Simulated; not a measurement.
A self-consistent single point of Co2As (P-6m2, 3 atoms in the cell) with the unnamed code.

Computed with PBEsol, PAW files made with PBE (plane waves; the unnamed code).

The change in words: lattice scaled by 0.98. Reference geometry:
```
Co2As
1.0
    3.84943     0.00000     0.00000
   -1.92471     3.33370     0.00000
    0.00000     0.00000     2.71385
Co As
2 1
Direct
  0.66667   0.33333   0.00000
  0.33333   0.66667   0.50000
  0.00000   0.00000   0.50000
```
Moments meant for the start (each program seeds them in its own way; μB, in the order of the atoms Co Co As): 3.0 3.0 0.0.

Reference input (self-consistent single point, DFT, PBEsol, plane waves, PAW files made with PBE): kpoints.mp_grid.grid = 7 7 8; hamiltonian.xc = pbesol; hamiltonian.pseudopotentials = {kind: paw} (the program's default PAW files); magnetization.spin_polarized = true; scf.occupations.method = fermi_dirac; scf.occupations.width = 0.1 eV. This run's input differs from it in these lines:

```diff
@@ -2,5 +2,5 @@
   lattice:
-    - [3.849426, 0.000000, 0.000000]
-    - [-1.924713, 3.333701, 0.000000]
-    - [0.000000, 0.000000, 2.713848]
+    - [3.772437, 0.000000, 0.000000]
+    - [-1.886219, 3.267027, 0.000000]
+    - [0.000000, 0.000000, 2.659571]
   atoms:
```

The program printed (abridged):

```
SCF iter   1: F=—  HF=-14997.162601 eV  |F-HF|=—  |Δ(HF+E_count)|=         —  Δρ=2.25e-1 (↑2.25e-1 ↓1.66e-1)  dr2=1.26e0  dr2_m=1.13e1  M=2.058 μB ∫|m|=2.352 μB  β_m=0.30  ethr=2.56e-3  ⟨swp⟩=1.0  Hψ=12965  notcnv=0
Mixer restart at iter 1: flushing history
all-band conjugate gradients solve this SCF's bands
preconditioner: auto → none
   [... lines left out ...]
SCF iter  12: F=—  HF=-14998.936676 eV  |F-HF|=—  |Δ(HF+E_count)|=   1.05e-8  Δρ=3.80e-6 (↑1.53e-6 ↓3.80e-6)  dr2=7.32e-9  dr2_m=4.90e-10  M=1.286 μB ∫|m|=1.412 μB  β_m=0.92  ethr=1.57e-11  ⟨swp⟩=2.0  Hψ=3952  notcnv=0  defer=156
SCF iter  13: F=-14998.936676 eV  HF=-14998.936676 eV  |F-HF|=2.44e-9  |Δ(HF+E_count)|=  6.40e-10  Δρ=2.07e-6 (↑8.79e-7 ↓2.07e-6)  dr2=2.72e-9  dr2_m=1.11e-10  M=1.286 μB ∫|m|=1.412 μB  ethr=1.49e-11  ⟨swp⟩=7.8  Hψ=10687  notcnv=0
SCF 1 converged in 13 iterations: F = -14998.936676 eV  dr2 = 2.72e-9
Magnetization: 1.2858 μB (25.1429 up, 23.8571 down)
Absolute magnetization: 1.4123 μB (∫|ρ↑−ρ↓|, with the PAW one-centre terms)
Spin contamination: 0.0144 ħ² per cell (⟨S²⟩ above its minimum at these occupations)
Per-site moments (μB) at R_I (Å): [(0.8222693835426247, 1.0526504433378896), (0.5155662285943327, 0.8984323254742598), (-0.008596024242282695, 0.8984323254742598)]
Free energy (F): -14998.936676 eV
Internal energy: -14998.821030 eV  (E = F + TS)
E sigma→0 (E₀):  -14998.878853 eV
Entropy (-TS):   -0.115646 eV (-38.549 meV/atom)
Fermi energy:    20.068836 eV
--- Forces (eV/Å), atoms counted from 1 ---
  atom   1  Co     0.00000000     0.00000000     0.00000000
   [... zero for the other atoms too ...]
--- Stress (GPa, compression-positive) ---
       17.648976      -0.000000       0.000000
       -0.000000      17.648976       0.000000
        0.000000       0.000000      11.013486
  P = ⅓ Tr σ = 15.4371 GPa (154.371 kbar)
  The stress holds the Pulay correction. Without it, at fixed plane waves, as pw.x and ABINIT print it: P = 15.3184 GPa
```

The run converged in 13 iterations. Against the reference run the free energy rises by 33.6 meV/atom, the pressure goes from 1.18 to 15.44 GPa and the size of the net moment goes from 0.50 to 0.43 μB/atom.

The starting cell comes from a database of computed structures (which also holds hypothetical and non-ambient phases and stackings), without a prior relaxation at this level. Its lattice was rescaled by a random factor within 2.5 % of one. For this run, on top of that: lattice scaled by 0.98. The magnetic order is the one reached from the typed start; others were not searched systematically. With a pressure of about 15 GPa the cell is away from its equilibrium volume at this level. The unnamed code's pressure includes its estimate of the finite-basis (Pulay) stress.

Keys are those of the unnamed code.
